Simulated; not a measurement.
Consider this model of liquid or glassy (it is in mid-quench) Si₂₀O₃₀F₂₀. The frame is taken from the quench, at a set temperature of 2247 K (mean kinetic temperature of the ramp that ends there 2318 K), run with the CHGNet potential and a short-range wall. O and F atoms were pushed apart under 1.9 Å during the dynamics, to hinder bonds among them. The volume is set by the preparation, not predicted. It is a model cell: composition and starting density were chosen by hand, and all elements were melted together. The stretch lasted under a few ps.

```
CELL_PARAMETERS angstrom
     10.39776     0.00000     0.00000
      0.00000    10.39776     0.00000
      0.00000     0.00000    10.39776
ATOMIC_POSITIONS crystal
  Si 0.29561 0.33697 0.64592
  Si 0.78762 0.70911 0.47393
  Si 0.63534 0.85625 0.95677
  Si 0.36853 0.99125 0.24827
  Si 0.10106 0.18709 0.82034
  Si 0.99821 0.40834 0.01438
  Si 0.33569 0.72013 0.58619
  Si 0.18412 0.44466 0.39439
  Si 0.64468 0.14438 0.51841
  Si 0.35932 0.73433 0.90580
  Si 0.30790 0.70427 0.34135
  Si 0.55957 0.28649 0.77377
  Si 0.88898 0.37191 0.40283
  Si 0.71949 0.38104 0.15082
  Si 0.57411 0.12111 0.07159
  Si 0.54727 0.58812 0.99975
  Si 0.06641 0.70615 0.97070
  Si 0.14918 0.87523 0.20288
  Si 0.92673 0.84812 0.72874
  Si 0.14743 0.84200 0.52078
  O  0.38829 0.60632 0.99654
  O  0.39286 0.69036 0.72919
  O  0.59710 0.17657 0.65246
  O  0.47408 0.04406 0.15976
  O  0.08573 0.54696 0.97918
  O  0.41312 0.66736 0.45537
  O  0.29955 0.87853 0.56040
  O  0.26576 0.93625 0.12501
  O  0.10360 0.76415 0.12776
  O  0.42532 0.36649 0.73535
  O  0.20738 0.73097 0.91727
  O  0.64701 0.21670 0.16086
  O  0.84031 0.77499 0.60640
  O  0.47135 0.83084 0.93095
  O  0.65005 0.97357 0.03928
  O  0.08130 0.32400 0.93034
  O  0.03232 0.41118 0.39774
  O  0.54963 0.18563 0.93305
  O  0.05691 0.90481 0.63011
  O  0.97886 0.72284 0.82876
  O  0.37083 0.86088 0.33501
  O  0.18549 0.66790 0.55463
  O  0.65123 0.71200 0.02505
  O  0.82670 0.40475 0.02413
  O  0.27076 0.42155 0.52536
  O  0.58390 0.46250 0.10055
  O  0.17732 0.29152 0.73711
  O  0.78785 0.40205 0.28172
  O  0.14082 0.82921 0.37235
  O  0.20044 0.58327 0.33609
  F  0.69788 0.35321 0.75177
  F  0.55686 0.56511 0.84042
  F  0.91131 0.21570 0.37137
  F  0.54395 0.03884 0.44999
  F  0.00927 0.34373 0.16040
  F  0.35419 0.19582 0.57666
  F  0.28426 0.08160 0.33309
  F  0.06675 0.00487 0.21192
  F  0.84429 0.39342 0.55840
  F  0.65411 0.68971 0.50336
  F  0.23277 0.31743 0.33752
  F  0.80817 0.77892 0.34096
  F  0.78392 0.06695 0.52420
  F  0.70864 0.84403 0.81739
  F  0.88718 0.60521 0.43761
  F  0.87120 0.96791 0.79285
  F  0.99767 0.12823 0.71453
  F  0.38636 0.64139 0.21316
  F  0.67747 0.25592 0.40321
  F  0.13725 0.09564 0.93648
```

The numbers are results of PBE, scalar-relativistic without spin-orbit coupling (plane waves to 420 eV, PAW), not measurements. Sampling: the zone centre alone; Fermi-Dirac width 0.1 eV; no spin polarisation.

Q: What static pressure (without the ions' kinetic part) does the frame have on this sampling and cutoff?

A: -5.2 kbar

Q: List the forces that the calculation returns.

A: 
```tsv
atom	Fx	Fy	Fz
Si1	2.36	-4.57	-0.49
Si2	6.58	3.56	0.30
Si3	-3.33	-5.51	-2.54
Si4	-2.86	-2.82	-0.61
Si5	-2.02	3.67	1.16
Si6	-2.92	2.09	3.91
Si7	0.36	0.02	1.55
Si8	-1.14	0.03	1.19
Si9	2.02	-2.43	-5.32
Si10	-0.10	-3.24	-3.50
Si11	3.78	-1.61	-1.20
Si12	0.12	-2.56	-0.19
Si13	-1.22	-3.58	0.59
Si14	-1.80	-1.95	-4.29
Si15	1.21	-1.80	-1.30
Si16	0.68	-0.91	0.01
Si17	1.89	-2.23	-0.38
Si18	-0.58	6.52	3.88
Si19	2.05	-4.22	-4.58
Si20	2.35	-2.09	4.99
O21	1.78	0.23	-0.71
O22	-1.17	1.03	1.26
O23	-1.90	1.72	4.28
O24	0.82	1.69	-0.24
O25	-3.52	-0.34	1.74
O26	-0.80	-0.11	1.76
O27	-0.85	-0.58	0.82
O28	2.28	0.40	1.31
O29	-4.87	-5.88	-4.96
O30	1.44	-0.72	0.88
O31	0.78	2.58	-1.29
O32	2.65	3.89	0.57
O33	1.30	1.18	1.73
O34	1.59	2.74	-0.21
O35	1.45	4.29	1.35
O36	0.19	-5.12	-3.78
O37	1.60	1.85	0.68
O38	-0.58	2.22	-4.08
O39	-2.16	-0.83	1.12
O40	-0.83	2.83	1.25
O41	0.37	-0.86	-1.75
O42	-0.81	3.10	0.83
O43	-0.01	-0.69	0.17
O44	0.83	0.16	0.52
O45	-0.58	1.90	0.95
O46	1.42	0.85	-0.58
O47	1.60	-0.34	-1.69
O48	1.11	2.04	2.10
O49	-0.85	-0.05	-5.48
O50	0.21	0.95	-1.30
F51	-1.32	0.45	1.57
F52	1.51	-0.75	1.92
F53	-0.41	1.48	0.81
F54	1.41	1.54	0.66
F55	0.84	1.12	-1.27
F56	-1.33	1.90	1.12
F57	0.08	1.15	0.37
F58	-1.30	-0.55	0.32
F59	0.14	-0.42	-2.72
F60	-6.95	-1.87	0.90
F61	1.13	-1.41	-2.53
F62	-0.68	1.44	-0.44
F63	-1.91	0.73	0.26
F64	-1.84	-0.44	1.53
F65	0.87	-2.50	0.18
F66	0.39	1.52	1.02
F67	1.81	1.55	2.11
F68	-0.80	1.46	1.76
F69	-1.89	-2.01	3.22
F70	0.31	-0.90	-1.26
```
(forces in eV/Å)
